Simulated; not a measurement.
```
CELL_PARAMETERS angstrom
      2.90951     0.00000     0.00000
      0.00000     2.90951     0.00000
      0.00000     0.00000    21.62673
ATOMIC_POSITIONS crystal
  Ga 0.00000 0.00000 0.00044
  N  0.50000 0.50000 0.99832
  Ga 0.50000 0.50000 0.10265
  N  0.00000 0.00000 0.10232
  Ga 0.00000 0.00000 0.20560
  N  0.50000 0.50000 0.20560
  Ga 0.50000 0.50000 0.30855
  N  0.00000 0.00000 0.30888
  Ga 0.00000 0.00000 0.41076
  N  0.50000 0.50000 0.41288
  V  0.50000 0.50000 0.52001
  N  0.00000 0.00000 0.51081
  V  0.00000 0.00000 0.60624
  N  0.50000 0.50000 0.61215
  V  0.50000 0.50000 0.70560
  N  0.00000 0.00000 0.70560
  V  0.00000 0.00000 0.80496
  N  0.50000 0.50000 0.79905
  V  0.50000 0.50000 0.89119
  N  0.00000 0.00000 0.90039
```

The numbers are results of PBE (plane waves to 420 eV, PAW), not measurements. No spin–orbit coupling; the runs are not spin-polarised. Its k-point mesh 13×13×2, Fermi–Dirac width 0.05 eV.

Q: This cell holds two materials in layers. Name them, and give its band alignment.

A: A (001) superlattice of 5 layers of GaN and 5 of VN (both in the rock salt type), in-plane lattice that of VN; the cell holds Ga5N10V5 (GaN held in this type, which need not be the stable form). VN is a metal, and barriers are from its Fermi level to the edges of the other layer.
```
Property                                                                               Result
----------------------------------------------------------------------  ---------------------
strain of bulk GaN held on this lattice, in plane and along the normal  -3.60 %, then +4.03 %
hole barrier (PBE)                                                                    1.21 eV
electron barrier (PBE)                                                               -0.89 eV
```
